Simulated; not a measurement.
A periodic model of amorphous B10C6Te36:

```
CELL_PARAMETERS angstrom
     11.10264     0.00000     0.00000
      0.00000    11.10264     0.00000
      0.00000     0.00000    11.10264
ATOMIC_POSITIONS crystal
  B  0.37359 0.35827 0.86710
  B  0.15843 0.15491 0.21227
  B  0.07700 0.08660 0.54483
  B  0.97427 0.46417 0.17154
  B  0.01997 0.27878 0.35688
  B  0.08774 0.32961 0.00410
  B  0.04951 0.22935 0.49815
  B  0.81951 0.61838 0.02840
  B  0.48275 0.58619 0.36606
  B  0.60341 0.81971 0.83316
  C  0.74298 0.69531 0.94920
  C  0.62412 0.72026 0.93091
  C  0.05256 0.35052 0.13995
  C  0.07795 0.26884 0.22990
  C  0.47495 0.71816 0.35115
  C  0.99228 0.32988 0.90112
  Te 0.06712 0.72074 0.56251
  Te 0.20589 0.14788 0.01259
  Te 0.49622 0.60805 0.02428
  Te 0.77403 0.06852 0.66360
  Te 0.58333 0.05861 0.47927
  Te 0.62593 0.82828 0.34019
  Te 0.51732 0.31503 0.56758
  Te 0.53677 0.46010 0.80417
  Te 0.00309 0.64738 0.08084
  Te 0.76630 0.45139 0.12084
  Te 0.04631 0.06341 0.74628
  Te 0.26420 0.01429 0.50408
  Te 0.32809 0.17941 0.32359
  Te 0.07613 0.96465 0.23420
  Te 0.78177 0.66912 0.60464
  Te 0.82540 0.19378 0.32518
  Te 0.31448 0.49610 0.30558
  Te 0.18567 0.36817 0.56594
  Te 0.93222 0.97053 0.45372
  Te 0.29366 0.75965 0.31234
  Te 0.02075 0.45983 0.76977
  Te 0.22582 0.48091 0.93433
  Te 0.35633 0.86536 0.07659
  Te 0.18674 0.84159 0.74972
  Te 0.86019 0.29532 0.57380
  Te 0.54010 0.77412 0.64401
  Te 0.64790 0.49360 0.41768
  Te 0.88015 0.06651 0.08722
  Te 0.34645 0.61708 0.68232
  Te 0.43427 0.26838 0.03866
  Te 0.97512 0.48770 0.37925
  Te 0.81396 0.27400 0.91315
  Te 0.58806 0.97157 0.11563
  Te 0.32001 0.21577 0.73128
  Te 0.51965 0.99916 0.86447
  Te 0.82433 0.82124 0.82015
```

The numbers are results of PBE-D3(BJ), scalar-relativistic without spin-orbit coupling, PAW (unnamed code default set, large-core Te) (plane waves to 420 eV), not measurements. Neutral PBE cell, which sets geometry, pressure and energy: sampling: a 2×2×2 Γ-centred mesh; Fermi-Dirac width 0.05 eV; no spin polarisation.

Preparation: random packing, a CHGNet melt and quench, and a DFT relaxation. The hot cell started wider than the set density and was brought back towards it in steps. It is the lowest in DFT energy of 2 quenches. It is a model cell: composition and starting density were chosen by hand, and all elements were melted together. The geometry includes D3(BJ) dispersion. Its density started from a set value of 5.61 and ended at 5.79 g/cm³. The simulated quench (nominally 190 K/ps over its main leg) is rapid and tends to freeze in more defects than a deposited or slowly cooled glass has. Values belong to this one cell and scatter from quench to quench. The volume was free in the relaxation, at fixed shape.

**Question.** Give the pressure, the energy against reference phases and the spacing of the highest filled and lowest empty levels.

**Answer.** 
```yaml
Pressure on a 2×2×2 Γ-centred mesh: 0.10 GPa
Largest force and stress component on that mesh (the relaxation ran on one k-point at (1/4, 1/4, 1/4)): 0.24 eV/Å and 0.3 GPa
Energy relative to trigonal Te + B4C (Cm) + graphite (lowest mix at this level among the phases computed, not always the ambient ones): 0.384 eV/atom
Gap on a 2×2×2 Γ-centred mesh (PBE): within the smearing (under twice its width)
```

**Question.** At PBE and the zone centre, how localised are the states just below and above the Fermi level (participation number: the atoms over which a state spreads)?

**Answer.** The highest filled state is spread over 32.3 atoms' worth, largest on Te23, with weights by element (charge in smoothed Voronoi cells) Te 0.86, B 0.09, C 0.05. The lowest empty state is spread over 28.8 atoms' worth, largest on Te39, with weights by element (charge in smoothed Voronoi cells) Te 0.84, C 0.08, B 0.08.

The levels at the Fermi energy are partly filled. A closed spacing in one fast-quenched cell at PBE doesn't show the material to be a metal.

Cut-offs for bonds: B-B 1.94 Å, B-C 1.82 Å, B-Te 2.62 Å, C-C 1.64 Å, C-Te 2.38 Å, Te-Te 3.22 Å.

A PBE run started with 1 μB on atoms that lack a bond or may hold spare charge lost its moments; other starts weren't tried.
